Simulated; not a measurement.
A periodic model of liquid or glassy (it is in mid-quench) Hf₁₈O₃₅H: The frame is taken from the quench, at a set temperature of 2392 K (mean kinetic temperature of the ramp that ends there 2640 K), run with the CHGNet potential and a short-range wall. O atoms were pushed apart under 1.9 Å during the dynamics, to hinder bonds among them. The volume is set by the preparation, not predicted. It is a model cell: composition and starting density were chosen by hand, and all elements were melted together. Formal charges leave 3 electrons over. Levels lie close to the Fermi energy in this frame, and no moments were tried. The stretch lasted under a few ps.

```
CELL_PARAMETERS angstrom
      8.84010     0.00000     0.00000
      0.00000     8.84010     0.00000
      0.00000     0.00000     8.84010
ATOMIC_POSITIONS crystal
  Hf 0.86921 0.74492 0.34845
  Hf 0.57588 0.87381 0.03691
  Hf 0.01026 0.00179 0.91145
  Hf 0.43114 0.72141 0.76205
  Hf 0.04811 0.03003 0.46212
  Hf 0.74766 0.97959 0.66684
  Hf 0.35795 0.10566 0.20811
  Hf 0.65326 0.23330 0.90579
  Hf 0.42268 0.76074 0.37423
  Hf 0.82000 0.62265 0.92538
  Hf 0.00305 0.32614 0.70716
  Hf 0.02786 0.37005 0.28211
  Hf 0.13264 0.71380 0.61921
  Hf 0.36302 0.46572 0.99692
  Hf 0.67308 0.13672 0.29909
  Hf 0.37552 0.06599 0.71487
  Hf 0.61777 0.47548 0.60202
  Hf 0.63585 0.48423 0.24331
  O  0.43162 0.59073 0.54374
  O  0.76277 0.91252 0.88443
  O  0.78192 0.36831 0.74715
  O  0.43215 0.99078 0.91679
  O  0.74707 0.54199 0.43518
  O  0.04523 0.29554 0.49009
  O  0.67560 0.64336 0.73464
  O  0.19401 0.84729 0.43315
  O  0.79830 0.64975 0.14515
  O  0.54517 0.32477 0.36508
  O  0.37346 0.87096 0.16490
  O  0.99239 0.03061 0.68891
  O  0.21742 0.19954 0.66992
  O  0.17187 0.09662 0.00672
  O  0.16542 0.19653 0.28062
  O  0.80470 0.02641 0.44502
  O  0.41341 0.59603 0.22671
  O  0.03482 0.59442 0.39453
  O  0.49163 0.41754 0.79135
  O  0.89736 0.19675 0.93157
  O  0.54569 0.85921 0.61123
  O  0.41985 0.27154 0.08572
  O  0.01876 0.76846 0.90140
  O  0.68197 0.44198 0.00222
  O  0.80380 0.32026 0.24073
  O  0.60037 0.15316 0.71110
  O  0.92691 0.79226 0.55058
  O  0.48341 0.05031 0.39613
  O  0.10441 0.51975 0.74419
  O  0.63668 0.77268 0.33828
  O  0.52704 0.70031 0.95025
  O  0.13652 0.45315 0.07836
  O  0.25404 0.88745 0.69626
  O  0.65081 0.09293 0.08206
  O  0.93065 0.96900 0.25199
  H  0.20160 0.20739 0.04515
```

These are PBE, scalar-relativistic without spin-orbit coupling (plane waves to 420 eV, PAW) values and carry that method's errors. Sampling: the zone centre alone; Fermi-Dirac width 0.1 eV; no spin polarisation, though the count of electrons is odd. One k-point is coarse where levels lie close to the Fermi energy, as here: forces can move by some tenths of an eV/Å on a denser mesh.

**Question.** What static pressure (without the ions' kinetic part) does the frame have on this sampling and cutoff?

**Answer.** 8.93 GPa

**Question.** List the forces that the calculation returns.

**Answer.** 
```json
[
 {"atom": "Hf1", "Fx": "-0.29", "Fy": "0.54", "Fz": "-2.64"},
 {"atom": "Hf2", "Fx": "1.56", "Fy": "4.39", "Fz": "4.76"},
 {"atom": "Hf3", "Fx": "-2.67", "Fy": "-3.02", "Fz": "0.88"},
 {"atom": "Hf4", "Fx": "2.07", "Fy": "0.66", "Fz": "-3.49"},
 {"atom": "Hf5", "Fx": "0.12", "Fy": "0.56", "Fz": "-2.77"},
 {"atom": "Hf6", "Fx": "-1.37", "Fy": "-2.52", "Fz": "-1.73"},
 {"atom": "Hf7", "Fx": "-2.30", "Fy": "-3.49", "Fz": "1.52"},
 {"atom": "Hf8", "Fx": "2.21", "Fy": "3.67", "Fz": "1.54"},
 {"atom": "Hf9", "Fx": "-0.74", "Fy": "1.98", "Fz": "-0.07"},
 {"atom": "Hf10", "Fx": "1.11", "Fy": "0.42", "Fz": "-1.65"},
 {"atom": "Hf11", "Fx": "1.69", "Fy": "-0.26", "Fz": "1.14"},
 {"atom": "Hf12", "Fx": "-0.61", "Fy": "3.96", "Fz": "-1.71"},
 {"atom": "Hf13", "Fx": "-2.75", "Fy": "-2.87", "Fz": "-0.09"},
 {"atom": "Hf14", "Fx": "-2.56", "Fy": "1.97", "Fz": "0.83"},
 {"atom": "Hf15", "Fx": "2.38", "Fy": "0.00", "Fz": "2.07"},
 {"atom": "Hf16", "Fx": "1.78", "Fy": "1.22", "Fz": "-1.75"},
 {"atom": "Hf17", "Fx": "0.15", "Fy": "-1.81", "Fz": "1.07"},
 {"atom": "Hf18", "Fx": "0.18", "Fy": "2.00", "Fz": "-1.16"},
 {"atom": "O19", "Fx": "-1.70", "Fy": "1.26", "Fz": "0.42"},
 {"atom": "O20", "Fx": "-0.02", "Fy": "-0.33", "Fz": "0.28"},
 {"atom": "O21", "Fx": "1.05", "Fy": "0.41", "Fz": "-1.72"},
 {"atom": "O22", "Fx": "0.46", "Fy": "0.38", "Fz": "-0.85"},
 {"atom": "O23", "Fx": "0.78", "Fy": "0.08", "Fz": "-0.42"},
 {"atom": "O24", "Fx": "-2.48", "Fy": "-0.88", "Fz": "1.03"},
 {"atom": "O25", "Fx": "1.02", "Fy": "0.35", "Fz": "0.25"},
 {"atom": "O26", "Fx": "0.59", "Fy": "1.02", "Fz": "-0.71"},
 {"atom": "O27", "Fx": "0.48", "Fy": "0.19", "Fz": "-0.90"},
 {"atom": "O28", "Fx": "-0.03", "Fy": "-0.48", "Fz": "1.06"},
 {"atom": "O29", "Fx": "0.66", "Fy": "1.67", "Fz": "0.78"},
 {"atom": "O30", "Fx": "-1.76", "Fy": "0.94", "Fz": "-0.71"},
 {"atom": "O31", "Fx": "-0.33", "Fy": "0.62", "Fz": "0.98"},
 {"atom": "O32", "Fx": "3.94", "Fy": "3.46", "Fz": "2.23"},
 {"atom": "O33", "Fx": "1.31", "Fy": "-2.12", "Fz": "0.32"},
 {"atom": "O34", "Fx": "-1.46", "Fy": "1.98", "Fz": "3.93"},
 {"atom": "O35", "Fx": "0.84", "Fy": "-3.00", "Fz": "-1.97"},
 {"atom": "O36", "Fx": "1.24", "Fy": "-2.05", "Fz": "-0.90"},
 {"atom": "O37", "Fx": "-2.51", "Fy": "-0.68", "Fz": "1.96"},
 {"atom": "O38", "Fx": "-0.66", "Fy": "0.16", "Fz": "-0.88"},
 {"atom": "O39", "Fx": "-0.45", "Fy": "1.91", "Fz": "0.87"},
 {"atom": "O40", "Fx": "1.33", "Fy": "1.57", "Fz": "-1.91"},
 {"atom": "O41", "Fx": "-1.07", "Fy": "-0.25", "Fz": "-0.49"},
 {"atom": "O42", "Fx": "-1.02", "Fy": "0.09", "Fz": "1.52"},
 {"atom": "O43", "Fx": "1.96", "Fy": "-0.52", "Fz": "0.25"},
 {"atom": "O44", "Fx": "-0.24", "Fy": "-1.39", "Fz": "-2.48"},
 {"atom": "O45", "Fx": "-0.04", "Fy": "2.09", "Fz": "3.82"},
 {"atom": "O46", "Fx": "-1.38", "Fy": "-0.27", "Fz": "-0.97"},
 {"atom": "O47", "Fx": "-1.24", "Fy": "-0.81", "Fz": "-0.81"},
 {"atom": "O48", "Fx": "0.35", "Fy": "0.90", "Fz": "-1.39"},
 {"atom": "O49", "Fx": "-1.68", "Fy": "-6.80", "Fz": "0.25"},
 {"atom": "O50", "Fx": "1.66", "Fy": "-0.99", "Fz": "0.11"},
 {"atom": "O51", "Fx": "0.13", "Fy": "-1.83", "Fz": "1.42"},
 {"atom": "O52", "Fx": "0.04", "Fy": "-0.41", "Fz": "1.44"},
 {"atom": "O53", "Fx": "2.07", "Fy": "-1.82", "Fz": "-0.91"},
 {"atom": "H54", "Fx": "-1.82", "Fy": "-1.85", "Fz": "-1.65"}
]
```
(forces in eV/Å)
